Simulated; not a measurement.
α-quartz-type GeO2 (metastable phase): band gap by level of theory

No measured band gap is used here.

| level (code) | value (eV) | cell (Å³/atom) |
|---|---|---|
| LDA+SOC | 3.27 (indirect) | 13.53 |
| BLYP | 3.45 (indirect) | 13.53 |
| PBE-D4 | … | 13.58 |
| r²SCAN-D4 | 4.25 | 13.32 |
| r²SCAN+rVV10 | 4.19 | 13.18 |
| HSE06+SOC | 5.32 (indirect) | 13.53 |
| PBE0 | … | 13.53 |

Some entries are withheld; supply them.


- PBE-D4, value (eV): 3.32
- PBE0, value (eV): 6.06 (indirect)

Computed values are for a static lattice. Spin–orbit coupling is included only where a level's name says +SOC; with heavier elements it mostly lowers gaps and can invert bands.  PBE-D4, r²SCAN-D4, r²SCAN+rVV10: the gap is read on the k mesh or supercell of the run alone and can be too large. Values are at the measured cell (atoms relaxed with PBEsol); PBE-D4 at the level's own relaxed cell; r²SCAN-D4 at the level's own equilibrium cell; r²SCAN+rVV10 at the level's own equilibrium cell. Cutoffs and k meshes differ between the levels. The program's density-functional and Hartree–Fock values are scalar-relativistic unless marked +SOC, with PAW data made under PBE.
